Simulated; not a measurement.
Spinel GeFe2O4 was calculated with PBEsol (PAW).

Run with plane-wave cutoff 520 eV, 12×12×12 k mesh, Fermi–Dirac smearing 0.05 eV, spin-polarised with parallel moments, scalar-relativistic PAW data made under PBE.

Cell (measured lattice):

```xyz
14
Lattice="0.0000 4.2055 4.2055 4.2055 0.0000 4.2055 4.2055 4.2055 0.0000" Properties=species:S:1:pos:R:3 pbc="T T T"
Ge     0.0000     0.0000     0.0000
Ge     2.1027     2.1027     2.1027
Fe     3.1541     5.2569     3.1541
Fe     5.2569     3.1541     3.1541
Fe     3.1541     3.1541     5.2569
Fe     5.2569     5.2569     5.2569
O      5.2694     3.1416     5.2694
O      7.3722     5.2443     5.2443
O      5.2694     5.2694     3.1416
O      5.2443     7.3722     5.2443
O      3.1416     3.1416     3.1416
O      7.3722     7.3722     7.3722
O      3.1416     5.2694     5.2694
O      5.2443     5.2443     7.3722
```
Starting moments (μB, in the order of the record's atoms Ge Ge Fe Fe Fe Fe O O O O O O O O): 0.0 0.0 4.0 4.0 4.0 4.0 0.0 0.0 0.0 0.0 0.0 0.0 0.0 0.0.

Problem. Give the computed magnetic moment (largest site, within a sphere).

Solution. 
magnetic moment (largest site, within a sphere): 3.39 μB

Note: the magnetic order was assumed, not searched for or taken from measurement; the atoms are relaxed with PBEsol, but the cell is held at the measured lattice (pressure -4.6 GPa); functionals without U or exact exchange can leave correlated insulators metallic, so the missing gap need not be real.

Moments are spin moments.

Static lattice: no zero-point or thermal effects.

Computing time: very roughly 100 core-seconds.

The program is a first-principles code.
